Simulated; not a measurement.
Consider CaSe in the rock salt structure (space group Fm-3m, No. 225).

```yaml
crystal:
  lattice:
    - [0.00000, 2.97897, 2.97897]
    - [2.97897, 0.00000, 2.97897]
    - [2.97897, 2.97897, 0.00000]
  atoms:
    - { symbol: Ca, position: [0.00000, 0.00000, 0.00000] }
    - { symbol: Se, position: [0.50000, 0.50000, 0.50000] }
```

Cartesian axes are those of the cell as printed.

Level of theory: PBE (plane waves to 420 eV, PAW, no spin-orbit coupling).

Perturbation: every lattice vector is stretched by 3.00 %, atoms relaxed at fixed cell.

Problem. Predict the stress tensor and what it implies for the stiffness.

Solution. Stress of the strained cell less that of the base (GPa, compression positive):
```
  -3.54    0.00    0.00
   0.00   -3.54    0.00
   0.00    0.00   -3.54
```

Then B = −ΔP/(ΔV/V₀) with ΔV/V₀ = 0.0927 gives secant stiffness values (nonlinear terms included at this strain): B ≈ 38 GPa.

As a check, the harmonic strain energy −½ V₀ Δσ:ε is 26 meV/atom; the computed energy rise is 29 meV/atom.

Stability against distortions was not tested.

The program is an electronic-structure code.
